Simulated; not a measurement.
Start of a relaxation of AlN 10H (hchhhhhchh) (a stacking that need not occur in nature):

```xyz
20
Lattice="3.1135 0.0000 0.0000 -1.5567 2.6963 0.0000 0.0000 0.0000 25.4214" Properties=species:S:1:pos:R:3 pbc="T T T"
Al     0.0000     0.0000     0.0000
N      0.0000     0.0000     1.9066
Al     0.0000     3.5951     2.5421
N      0.0000     3.5951     4.4487
Al     0.0000     1.7976     5.0843
N      0.0000     1.7976     6.9909
Al     0.0000     3.5951     7.6264
N      0.0000     3.5951     9.5330
Al     0.0000     1.7976    10.1685
N      0.0000     1.7976    12.0752
Al     0.0000     3.5951    12.7107
N      0.0000     3.5951    14.6173
Al     0.0000     1.7976    15.2528
N      0.0000     1.7976    17.1594
Al     0.0000     3.5951    17.7950
N      0.0000     3.5951    19.7016
Al     0.0000     0.0000    20.3371
N      0.0000     0.0000    22.2437
Al     0.0000     3.5951    22.8792
N      0.0000     3.5951    24.7858
```

The numbers are results of PBE (plane waves to 420 eV, PAW), not measurements. No spin–orbit coupling. Its k-point mesh 9×9×2, Fermi–Dirac width 0.01 eV.

Held fixed: nothing of the cell; free forces relaxed under 0.01 eV/Å.

**Question.** What does it relax into, and how much energy is released?

**Answer.** The energy falls by 0.039 eV, and the end has space group P3m1, which the start had and the run cannot lower.

```xyz
20
Lattice="3.1261 0.0000 0.0000 -1.5630 2.7073 0.0000 0.0000 0.0000 25.1738" Properties=species:S:1:pos:R:3 pbc="T T T"
Al     0.0000     0.0000    -0.0148
N      0.0000     0.0000     1.8957
Al     0.0000     3.6097     2.4983
N      0.0000     3.6097     4.4208
Al     0.0000     1.8048     5.0341
N      0.0000     1.8048     6.9441
Al     0.0000     3.6097     7.5462
N      0.0000     3.6097     9.4566
Al     0.0000     1.8048    10.0592
N      0.0000     1.8048    11.9696
Al     0.0000     3.6097    12.5722
N      0.0000     3.6097    14.4825
Al     0.0000     1.8048    15.0851
N      0.0000     1.8048    16.9956
Al     0.0000     3.6097    17.5982
N      0.0000     3.6097    19.5207
Al     0.0000     0.0000    20.1340
N      0.0000     0.0000    22.0440
Al     0.0000     3.6097    22.6460
N      0.0000     3.6097    24.5565
```
